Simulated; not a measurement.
# What x(Y) = 0.25, 8 atoms, I4/mmm does to ZrN

The reference is ZrN in the rock salt structure (space group Fm-3m, No. 225; a = 4.5952 Å).

The other end (x = 1) is YN in the rock salt structure (space group Fm-3m, No. 225): 14.76 Å³/atom, gap 0.21 eV.

It is then changed as follows: Y replaces 25.0 % of the Zr, ordered in a cell of 8 atoms (starting symmetry I4/mmm) and fully relaxed.

Method: PBE (PAW, spin-orbit coupling left out), earlier PAW set. k-mesh 14×14×14 (Γ-centred); smearing 0.05 eV (Fermi–Dirac), for the changed cell.

```json
[
 {"quantity": "volume per atom", "base": "12.13 Å³", "changed": "12.66 Å³", "shift": "+0.53 Å³"},
 {"quantity": "density", "base": "7.20 g/cm³", "changed": "6.86 g/cm³", "shift": "-0.34 g/cm³"},
 {"quantity": "band gap", "base": "zero", "changed": "zero", "shift": "–"},
 {"quantity": "mixing energy (to 0.01 eV only: unlike meshes or grids)", "base": "–", "changed": "+0.02 eV/atom", "shift": "–"},
 {"quantity": "deviation of the volume from the linear (Vegard-type) interpolation", "base": "–", "changed": "-1.0 %", "shift": "–"},
 {"quantity": "mean first-shell distances", "base": "–", "changed": "Zr–N 2.327 Å (end compound 2.298 Å), Y–N 2.343 Å (end compound 2.453 Å)", "shift": "–"}
]
```

Final structure:

```yaml
crystal:
  lattice:
    - [-2.33187, 2.33187, 4.65790]
    - [2.33187, -2.33187, 4.65790]
    - [2.33187, 2.33187, -4.65790]
  atoms:
    - { symbol: N, position: [0.75380, 0.75380, 0.00000] }
    - { symbol: N, position: [0.24620, 0.24620, 0.00000] }
    - { symbol: N, position: [0.00000, 0.50000, 0.50000] }
    - { symbol: N, position: [0.50000, 0.00000, 0.50000] }
    - { symbol: Y, position: [0.50000, 0.50000, 0.00000] }
    - { symbol: Zr, position: [0.00000, 0.00000, 0.00000] }
    - { symbol: Zr, position: [0.75000, 0.25000, 0.50000] }
    - { symbol: Zr, position: [0.25000, 0.75000, 0.50000] }
```

Each cell is one ordered arrangement of few atoms, which overstates ordering effects compared with a random alloy. Whether these cells are dynamically stable was not tested. The final runs are not spin-polarised. An odd electron count without spin: YZr3N4 and ZrN. The zero or small gap of YN can change with the level of theory.
